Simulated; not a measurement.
How far PBE and PBEsol part for Si, pressure −1 GPa

Consider Si (space group Ia-3, No. 206; a = 6.659 Å).

(Cell as relaxed with PBE.)

Levels (PAW): PBE (420 eV, scalar-relativistic without spin-orbit coupling); PBEsol (420 eV, no spin-orbit coupling).

Each level relaxes its own structure.

| base | PBE | PBEsol |
|---|---|---|
| volume per atom | 18.45 Å³ | 17.98 Å³ |
| lattice parameter a | 12.583 bohr | 12.475 bohr |
| band gap | zero | zero |

One thing is altered: hydrostatic tension (pressure −1 GPa).

| quantity | PBE | PBEsol |
|---|---|---|
| lattice parameter a | 12.634 bohr | [?] |
| band gap | zero | [?] |

Task: What does PBEsol give?

Result: 
- lattice parameter a, PBEsol: 12.522 bohr
- band gap, PBEsol: zero

PBE's lattice parameter a lies 0.112 bohr above PBEsol's (0.9 %); the two agree on the band gap. Neither level is exact; PBEsol is the comparison here, not a measurement.

Load acts through the strain it causes; cell and atoms are relaxed under it. Stability against distortions was not tested. This is not the structure that Si has at room temperature and ambient pressure. A zero or small gap of Si can be the functional's error rather than a property of the material.
